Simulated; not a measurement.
Start from AlP in the zinc blende structure (space group F-43m, No. 216).

```
CELL_PARAMETERS angstrom
      0.00000     2.73516     2.73516
      2.73516     0.00000     2.73516
      2.73516     2.73516     0.00000
ATOMIC_POSITIONS crystal
  P  0.25000 0.25000 0.25000
  Al 0.00000 0.00000 0.00000
```

Cartesian axes are those of the cell as printed.

The values are results of plane-wave PAW DFT at the PBEsol level (unnamed code 420 eV), no spin-orbit coupling, earlier PAW set, not measurements.

Modification: biaxial strain +3.69 %, plane normal [111], relaxed out of plane (Cartesian); in-plane vectors clamped, the third vector and the atoms free.

**Question.** How does this affect the out-of-plane strain?

**Answer.** The out-of-plane strain comes out as -1.96 %.

No phonon test of stability was made.
